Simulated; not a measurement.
**Band edges of zincblende ZnSe (F-43m) under uniaxial stress along [001]**

Cell and atoms are relaxed with PBEsol to each stress (compression positive); bands and masses by r2SCAN with spin-orbit coupling, rigid bands (plane waves, PAW). Strains are changes of length against the unloaded cell.

```
ZnSe
1.0
    0.00000     2.81670     2.81670
    2.81670     0.00000     2.81670
    2.81670     2.81670     0.00000
Zn Se
1 1
Cartesian
  0.00000   0.00000   0.00000
  1.40835   1.40835   1.40835
```

| stress (GPa) | strain [001] (%) | strain [100] (%) | gap (eV) | mₑ* [001] | mₑ* [100] | mₕ* [001] | mₕ* [100] |
|---|---|---|---|---|---|---|---|
| -4.00 | 7.07 | -2.44 | 1.561 | 0.131 | 0.129 | 0.74 | 0.40 |
| -0.80 | 1.56 | -0.57 | 1.775 | 0.135 | 0.135 | 0.76 | 0.62 |
| 0 | 0 | 0 | 1.822 | 0.135 | 0.135 | 0.67 | 0.67 |
| 0.80 | -1.68 | 0.64 | 1.805 | 0.136 | 0.136 | 0.53 | 0.69 |
| 2.40 | -5.62 | 2.21 | 1.745 | 0.135 | 0.136 | 0.28 | 0.62 |
| 4.00 | -11.11 | 4.55 | 1.656 | 0.134 | 0.135 | 0.23 | 0.64 |

[001] is the direction of the load; [010] strains as [100]. Masses are conductivity masses at 300 K in electron masses.

### Question
From the two loads next to zero, find the Young modulus and the ratio of transverse to axial strain.

### Answer
Between -0.80 and 0.80 GPa the strain along [001] changes by -3.24 % and that along [100] by 1.21 %. The modulus is 1.60/0.0324 = 49 GPa and the ratio of the strains 0.37 (PBEsol, atoms relaxed). Along [001] C₁₁ = E(1 − ν)/((1 + ν)(1 − 2ν)) and C₁₂ = C₁₁ν/(1 − ν), which gives C₁₁ ≈ 89 GPa and C₁₂ ≈ 53 GPa.

### Question
Is the response still linear at the largest tension?

### Answer
The modulus predicts 8.10 % at -4.00 GPa; the table has 7.07 %, so the crystal is stiffer there.

### Question
How fast does the gap move on either side of zero load?

### Answer
Under tension, (1.775 − 1.822) eV over -0.80 GPa = 59 meV/GPa, or about -3.0 eV per unit strain; under compression, (1.745 − 1.822) eV over 2.40 GPa = -32 meV/GPa, or about 1.4 eV per unit strain. The two slopes part by 91 meV/GPa; gaps are resolved to about 0.01 eV, which allows 17 meV/GPa, so they differ, even in sign: the gap has a turning point near zero load.

### Question
Take the carrier density and the relaxation time as fixed, so that ρ ∝ m*. What gauge factor (Δρ/ρ)/ε follows for current along [001] at the loads next to zero?

### Answer
holes at -0.80 GPa: (0.76/0.67 − 1)/0.0156 ≈ 8.6; holes at 0.80 GPa: (0.53/0.67 − 1)/-0.0168 ≈ 12. These are means over a finite load; the small-strain gauge factor differs, most where the load has already emptied the upper valleys or bands. Carriers and loads whose mass moves by under 12 % aren't resolved and aren't listed. The change of shape, which adds a term of order 1 to 2, and that of the scattering between valleys or bands are left out.

Masses are those of dilute carriers in rigid bands with one relaxation time, without polarons. Third decimals of gaps are kept for the arithmetic. Every relaxation keeps the zincblende phase (space group I-4m2 under this load), so a transition, a distortion that breaks the symmetry or fracture can't show.
